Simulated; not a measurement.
Consider this model of amorphous silicon nitride (Si45N60). The frame is taken from the quench, at a set temperature of 300 K (mean kinetic temperature of the stretch 315 K), run with the CHGNet potential and a short-range wall. N atoms were pushed apart under 1.9 Å during the dynamics, to hinder bonds among them. The volume is set by the preparation, not predicted. It is a model cell: composition and starting density were chosen by hand, and all elements were melted together. The stretch lasted under a few ps.

```yaml
crystal:
  lattice:
    - [10.59613, 0.00000, 0.00000]
    - [0.00000, 10.59613, 0.00000]
    - [0.00000, 0.00000, 10.59613]
  atoms:
    - { symbol: Si, position: [0.34006, 0.80049, 0.15748] }
    - { symbol: Si, position: [0.65770, 0.63993, 0.39141] }
    - { symbol: Si, position: [0.06990, 0.92355, 0.77035] }
    - { symbol: Si, position: [0.65996, 0.80783, 0.17128] }
    - { symbol: Si, position: [0.83916, 0.85590, 0.73214] }
    - { symbol: Si, position: [0.99944, 0.94253, 0.49373] }
    - { symbol: Si, position: [0.93175, 0.69385, 0.41912] }
    - { symbol: Si, position: [0.49896, 0.12385, 0.88289] }
    - { symbol: Si, position: [0.05463, 0.16417, 0.37241] }
    - { symbol: Si, position: [0.61013, 0.12269, 0.16174] }
    - { symbol: Si, position: [0.80859, 0.44672, 0.87673] }
    - { symbol: Si, position: [0.46370, 0.88487, 0.39554] }
    - { symbol: Si, position: [0.29190, 0.01387, 0.81872] }
    - { symbol: Si, position: [0.21251, 0.77814, 0.40490] }
    - { symbol: Si, position: [0.45449, 0.54371, 0.81259] }
    - { symbol: Si, position: [0.45623, 0.62663, 0.06832] }
    - { symbol: Si, position: [0.27308, 0.71991, 0.84863] }
    - { symbol: Si, position: [0.72851, 0.52515, 0.16760] }
    - { symbol: Si, position: [0.71398, 0.60656, 0.62291] }
    - { symbol: Si, position: [0.04974, 0.58712, 0.96752] }
    - { symbol: Si, position: [0.12142, 0.24873, 0.17309] }
    - { symbol: Si, position: [0.00717, 0.25760, 0.86552] }
    - { symbol: Si, position: [0.85584, 0.27154, 0.08402] }
    - { symbol: Si, position: [0.90531, 0.82482, 0.01850] }
    - { symbol: Si, position: [0.83122, 0.17210, 0.41738] }
    - { symbol: Si, position: [0.82974, 0.03855, 0.16313] }
    - { symbol: Si, position: [0.61819, 0.31264, 0.69489] }
    - { symbol: Si, position: [0.07673, 0.49956, 0.77498] }
    - { symbol: Si, position: [0.32715, 0.15896, 0.03343] }
    - { symbol: Si, position: [0.38113, 0.37942, 0.57100] }
    - { symbol: Si, position: [0.09136, 0.03392, 0.07854] }
    - { symbol: Si, position: [0.50289, 0.38669, 0.28828] }
    - { symbol: Si, position: [0.14489, 0.53940, 0.51829] }
    - { symbol: Si, position: [0.93686, 0.40063, 0.32376] }
    - { symbol: Si, position: [0.26263, 0.03848, 0.37235] }
    - { symbol: Si, position: [0.28017, 0.33392, 0.81990] }
    - { symbol: Si, position: [0.53162, 0.17279, 0.43498] }
    - { symbol: Si, position: [0.14423, 0.18241, 0.62408] }
    - { symbol: Si, position: [0.28871, 0.44014, 0.06086] }
    - { symbol: Si, position: [0.91456, 0.36350, 0.61145] }
    - { symbol: Si, position: [0.69780, 0.66913, 0.92492] }
    - { symbol: Si, position: [0.71982, 0.92362, 0.47537] }
    - { symbol: Si, position: [0.08810, 0.62439, 0.19764] }
    - { symbol: Si, position: [0.41423, 0.65037, 0.56905] }
    - { symbol: Si, position: [0.60577, 0.06739, 0.69518] }
    - { symbol: N, position: [0.98507, 0.23490, 0.70046] }
    - { symbol: N, position: [0.61651, 0.50194, 0.29632] }
    - { symbol: N, position: [0.03638, 0.47218, 0.61908] }
    - { symbol: N, position: [0.94112, 0.53317, 0.86112] }
    - { symbol: N, position: [0.80334, 0.61775, 0.49294] }
    - { symbol: N, position: [0.50900, 0.75646, 0.15947] }
    - { symbol: N, position: [0.15301, 0.06677, 0.74274] }
    - { symbol: N, position: [0.62720, 0.19444, 0.81627] }
    - { symbol: N, position: [0.90714, 0.15748, 0.27066] }
    - { symbol: N, position: [0.14454, 0.62818, 0.83466] }
    - { symbol: N, position: [0.84399, 0.40626, 0.18333] }
    - { symbol: N, position: [0.53964, 0.62244, 0.92692] }
    - { symbol: N, position: [0.38168, 0.66103, 0.73202] }
    - { symbol: N, position: [0.48616, 0.41705, 0.70334] }
    - { symbol: N, position: [0.96105, 0.09742, 0.48805] }
    - { symbol: N, position: [0.14185, 0.50940, 0.08801] }
    - { symbol: N, position: [0.59282, 0.19421, 0.59274] }
    - { symbol: N, position: [0.94854, 0.94751, 0.10708] }
    - { symbol: N, position: [0.41770, 0.48090, 0.15862] }
    - { symbol: N, position: [0.74955, 0.15904, 0.08840] }
    - { symbol: N, position: [0.61193, 0.82288, 0.40758] }
    - { symbol: N, position: [0.35503, 0.78268, 0.49339] }
    - { symbol: N, position: [0.70118, 0.08333, 0.42404] }
    - { symbol: N, position: [0.22949, 0.02437, 0.00203] }
    - { symbol: N, position: [0.18853, 0.16505, 0.46992] }
    - { symbol: N, position: [0.30416, 0.51712, 0.52916] }
    - { symbol: N, position: [0.22094, 0.86191, 0.80468] }
    - { symbol: N, position: [0.74203, 0.79350, 0.01912] }
    - { symbol: N, position: [0.99912, 0.70098, 0.06561] }
    - { symbol: N, position: [0.07740, 0.31909, 0.30898] }
    - { symbol: N, position: [0.42493, 0.04330, 0.43667] }
    - { symbol: N, position: [0.74635, 0.70884, 0.75751] }
    - { symbol: N, position: [0.68789, 0.97178, 0.19862] }
    - { symbol: N, position: [0.97675, 0.56625, 0.31252] }
    - { symbol: N, position: [0.14989, 0.92386, 0.43073] }
    - { symbol: N, position: [0.86015, 0.33627, 0.45846] }
    - { symbol: N, position: [0.09628, 0.68556, 0.47999] }
    - { symbol: N, position: [0.14661, 0.09634, 0.23648] }
    - { symbol: N, position: [0.48303, 0.11172, 0.04948] }
    - { symbol: N, position: [0.74387, 0.68618, 0.24238] }
    - { symbol: N, position: [0.35249, 0.45110, 0.91118] }
    - { symbol: N, position: [0.33106, 0.72432, 0.01077] }
    - { symbol: N, position: [0.85768, 0.30341, 0.91762] }
    - { symbol: N, position: [0.35902, 0.91889, 0.26664] }
    - { symbol: N, position: [0.97876, 0.87336, 0.64910] }
    - { symbol: N, position: [0.25721, 0.30457, 0.66388] }
    - { symbol: N, position: [0.87715, 0.85913, 0.41706] }
    - { symbol: N, position: [0.12932, 0.36205, 0.86064] }
    - { symbol: N, position: [0.55068, 0.22711, 0.27039] }
    - { symbol: N, position: [0.02088, 0.20163, 0.05065] }
    - { symbol: N, position: [0.75284, 0.42700, 0.69984] }
    - { symbol: N, position: [0.57553, 0.61486, 0.54258] }
    - { symbol: N, position: [0.22208, 0.71790, 0.24566] }
    - { symbol: N, position: [0.27114, 0.28450, 0.10909] }
    - { symbol: N, position: [0.44464, 0.32658, 0.43649] }
    - { symbol: N, position: [0.92800, 0.89327, 0.86476] }
    - { symbol: N, position: [0.46705, 0.99790, 0.77433] }
    - { symbol: N, position: [0.72391, 0.95918, 0.65382] }
    - { symbol: N, position: [0.73480, 0.52718, 0.00420] }
    - { symbol: N, position: [0.34595, 0.19373, 0.87293] }
```

These are PBE, scalar-relativistic without spin-orbit coupling (plane waves to 420 eV, PAW) values and carry that method's errors. Sampling: the zone centre alone; Fermi-Dirac width 0.02 eV; no spin polarisation.

What static pressure (without the ions' kinetic part) does the frame have on this sampling and cutoff?

-2.05 GPa

List the forces that the calculation returns.


```json
[
 {"atom": "Si1", "Fx": "0.29", "Fy": "0.23", "Fz": "0.81"},
 {"atom": "Si2", "Fx": "1.01", "Fy": "0.27", "Fz": "-1.00"},
 {"atom": "Si3", "Fx": "0.45", "Fy": "-0.86", "Fz": "0.14"},
 {"atom": "Si4", "Fx": "1.24", "Fy": "0.76", "Fz": "-0.46"},
 {"atom": "Si5", "Fx": "-1.77", "Fy": "0.07", "Fz": "-0.19"},
 {"atom": "Si6", "Fx": "-0.39", "Fy": "-1.47", "Fz": "0.96"},
 {"atom": "Si7", "Fx": "-1.39", "Fy": "-0.62", "Fz": "0.53"},
 {"atom": "Si8", "Fx": "0.72", "Fy": "0.88", "Fz": "0.96"},
 {"atom": "Si9", "Fx": "0.80", "Fy": "-0.73", "Fz": "-1.19"},
 {"atom": "Si10", "Fx": "-1.21", "Fy": "-0.88", "Fz": "-1.16"},
 {"atom": "Si11", "Fx": "-0.01", "Fy": "-0.02", "Fz": "0.32"},
 {"atom": "Si12", "Fx": "-2.66", "Fy": "0.50", "Fz": "0.61"},
 {"atom": "Si13", "Fx": "-0.04", "Fy": "-0.55", "Fz": "-0.09"},
 {"atom": "Si14", "Fx": "0.67", "Fy": "-0.01", "Fz": "0.06"},
 {"atom": "Si15", "Fx": "-0.25", "Fy": "-1.74", "Fz": "1.04"},
 {"atom": "Si16", "Fx": "1.21", "Fy": "-0.05", "Fz": "0.48"},
 {"atom": "Si17", "Fx": "1.37", "Fy": "0.53", "Fz": "0.20"},
 {"atom": "Si18", "Fx": "1.07", "Fy": "1.11", "Fz": "2.01"},
 {"atom": "Si19", "Fx": "0.80", "Fy": "-0.23", "Fz": "2.38"},
 {"atom": "Si20", "Fx": "0.79", "Fy": "0.79", "Fz": "1.22"},
 {"atom": "Si21", "Fx": "2.71", "Fy": "1.34", "Fz": "-0.79"},
 {"atom": "Si22", "Fx": "-1.18", "Fy": "0.20", "Fz": "0.14"},
 {"atom": "Si23", "Fx": "1.31", "Fy": "1.00", "Fz": "-0.25"},
 {"atom": "Si24", "Fx": "-0.99", "Fy": "-0.60", "Fz": "-1.96"},
 {"atom": "Si25", "Fx": "-0.50", "Fy": "-1.18", "Fz": "-0.24"},
 {"atom": "Si26", "Fx": "0.14", "Fy": "1.70", "Fz": "2.42"},
 {"atom": "Si27", "Fx": "-0.81", "Fy": "0.43", "Fz": "1.84"},
 {"atom": "Si28", "Fx": "-0.67", "Fy": "-1.41", "Fz": "-0.74"},
 {"atom": "Si29", "Fx": "0.74", "Fy": "-1.45", "Fz": "0.51"},
 {"atom": "Si30", "Fx": "-1.56", "Fy": "-0.70", "Fz": "1.27"},
 {"atom": "Si31", "Fx": "-1.40", "Fy": "0.90", "Fz": "2.64"},
 {"atom": "Si32", "Fx": "-0.96", "Fy": "-0.27", "Fz": "-0.07"},
 {"atom": "Si33", "Fx": "0.44", "Fy": "0.58", "Fz": "0.12"},
 {"atom": "Si34", "Fx": "-0.65", "Fy": "1.66", "Fz": "-1.87"},
 {"atom": "Si35", "Fx": "0.43", "Fy": "-0.34", "Fz": "0.26"},
 {"atom": "Si36", "Fx": "1.26", "Fy": "-0.63", "Fz": "-0.19"},
 {"atom": "Si37", "Fx": "0.20", "Fy": "0.02", "Fz": "-0.68"},
 {"atom": "Si38", "Fx": "-0.01", "Fy": "1.00", "Fz": "1.13"},
 {"atom": "Si39", "Fx": "0.70", "Fy": "-0.34", "Fz": "1.56"},
 {"atom": "Si40", "Fx": "-1.11", "Fy": "-1.26", "Fz": "1.04"},
 {"atom": "Si41", "Fx": "-1.11", "Fy": "1.29", "Fz": "-1.08"},
 {"atom": "Si42", "Fx": "1.79", "Fy": "1.59", "Fz": "-0.34"},
 {"atom": "Si43", "Fx": "0.58", "Fy": "0.22", "Fz": "-0.95"},
 {"atom": "Si44", "Fx": "-0.98", "Fy": "0.78", "Fz": "0.50"},
 {"atom": "Si45", "Fx": "0.22", "Fy": "-0.43", "Fz": "0.41"},
 {"atom": "N46", "Fx": "-0.44", "Fy": "1.18", "Fz": "-1.14"},
 {"atom": "N47", "Fx": "0.95", "Fy": "0.13", "Fz": "0.05"},
 {"atom": "N48", "Fx": "0.46", "Fy": "0.62", "Fz": "-0.85"},
 {"atom": "N49", "Fx": "0.28", "Fy": "-0.05", "Fz": "-0.63"},
 {"atom": "N50", "Fx": "0.23", "Fy": "0.76", "Fz": "-0.71"},
 {"atom": "N51", "Fx": "-1.81", "Fy": "-1.19", "Fz": "-0.28"},
 {"atom": "N52", "Fx": "-0.08", "Fy": "0.71", "Fz": "-0.35"},
 {"atom": "N53", "Fx": "-0.15", "Fy": "-0.62", "Fz": "-0.13"},
 {"atom": "N54", "Fx": "-1.29", "Fy": "-0.67", "Fz": "-0.63"},
 {"atom": "N55", "Fx": "-0.15", "Fy": "-0.62", "Fz": "0.63"},
 {"atom": "N56", "Fx": "0.27", "Fy": "-1.37", "Fz": "0.28"},
 {"atom": "N57", "Fx": "0.42", "Fy": "-0.16", "Fz": "-1.03"},
 {"atom": "N58", "Fx": "0.10", "Fy": "0.00", "Fz": "0.21"},
 {"atom": "N59", "Fx": "0.81", "Fy": "-0.17", "Fz": "-0.13"},
 {"atom": "N60", "Fx": "-0.36", "Fy": "0.13", "Fz": "0.75"},
 {"atom": "N61", "Fx": "-0.95", "Fy": "0.60", "Fz": "-0.11"},
 {"atom": "N62", "Fx": "-1.15", "Fy": "0.38", "Fz": "-1.73"},
 {"atom": "N63", "Fx": "2.03", "Fy": "1.55", "Fz": "0.64"},
 {"atom": "N64", "Fx": "-0.35", "Fy": "0.95", "Fz": "-0.92"},
 {"atom": "N65", "Fx": "-1.01", "Fy": "-0.41", "Fz": "-0.61"},
 {"atom": "N66", "Fx": "-0.10", "Fy": "-0.05", "Fz": "0.23"},
 {"atom": "N67", "Fx": "1.33", "Fy": "-0.71", "Fz": "-1.75"},
 {"atom": "N68", "Fx": "-1.01", "Fy": "-1.00", "Fz": "0.25"},
 {"atom": "N69", "Fx": "0.68", "Fy": "0.16", "Fz": "-0.47"},
 {"atom": "N70", "Fx": "0.43", "Fy": "-0.59", "Fz": "-0.76"},
 {"atom": "N71", "Fx": "-0.61", "Fy": "1.75", "Fz": "-0.12"},
 {"atom": "N72", "Fx": "-0.31", "Fy": "0.97", "Fz": "0.23"},
 {"atom": "N73", "Fx": "0.18", "Fy": "0.06", "Fz": "-0.42"},
 {"atom": "N74", "Fx": "0.60", "Fy": "-0.20", "Fz": "1.03"},
 {"atom": "N75", "Fx": "-0.63", "Fy": "1.82", "Fz": "0.30"},
 {"atom": "N76", "Fx": "0.62", "Fy": "0.60", "Fz": "1.07"},
 {"atom": "N77", "Fx": "-0.07", "Fy": "-1.07", "Fz": "0.36"},
 {"atom": "N78", "Fx": "-1.28", "Fy": "-1.51", "Fz": "-0.57"},
 {"atom": "N79", "Fx": "1.15", "Fy": "0.72", "Fz": "0.05"},
 {"atom": "N80", "Fx": "-0.09", "Fy": "0.24", "Fz": "-0.33"},
 {"atom": "N81", "Fx": "0.46", "Fy": "-0.40", "Fz": "0.26"},
 {"atom": "N82", "Fx": "-0.10", "Fy": "0.29", "Fz": "0.18"},
 {"atom": "N83", "Fx": "0.67", "Fy": "-0.73", "Fz": "0.08"},
 {"atom": "N84", "Fx": "0.91", "Fy": "-0.03", "Fz": "-0.58"},
 {"atom": "N85", "Fx": "-0.09", "Fy": "-1.40", "Fz": "0.47"},
 {"atom": "N86", "Fx": "0.09", "Fy": "0.26", "Fz": "-1.37"},
 {"atom": "N87", "Fx": "-1.13", "Fy": "-0.46", "Fz": "-1.06"},
 {"atom": "N88", "Fx": "0.77", "Fy": "-0.43", "Fz": "0.99"},
 {"atom": "N89", "Fx": "-0.65", "Fy": "0.36", "Fz": "-0.08"},
 {"atom": "N90", "Fx": "0.52", "Fy": "0.62", "Fz": "-2.77"},
 {"atom": "N91", "Fx": "1.40", "Fy": "-0.16", "Fz": "-1.75"},
 {"atom": "N92", "Fx": "0.54", "Fy": "-0.75", "Fz": "0.55"},
 {"atom": "N93", "Fx": "-1.18", "Fy": "0.69", "Fz": "0.63"},
 {"atom": "N94", "Fx": "0.88", "Fy": "-0.03", "Fz": "-0.33"},
 {"atom": "N95", "Fx": "-0.40", "Fy": "-0.68", "Fz": "-1.66"},
 {"atom": "N96", "Fx": "0.73", "Fy": "0.45", "Fz": "0.42"},
 {"atom": "N97", "Fx": "-1.91", "Fy": "-0.18", "Fz": "-0.24"},
 {"atom": "N98", "Fx": "-1.88", "Fy": "-0.45", "Fz": "1.15"},
 {"atom": "N99", "Fx": "-1.84", "Fy": "0.21", "Fz": "0.64"},
 {"atom": "N100", "Fx": "0.51", "Fy": "0.05", "Fz": "-0.17"},
 {"atom": "N101", "Fx": "0.83", "Fy": "-0.61", "Fz": "1.47"},
 {"atom": "N102", "Fx": "-0.49", "Fy": "1.34", "Fz": "1.13"},
 {"atom": "N103", "Fx": "0.35", "Fy": "-1.20", "Fz": "-0.88"},
 {"atom": "N104", "Fx": "0.94", "Fy": "-0.51", "Fz": "-1.98"},
 {"atom": "N105", "Fx": "0.09", "Fy": "-1.18", "Fz": "0.22"}
]
```
(forces in eV/Å)
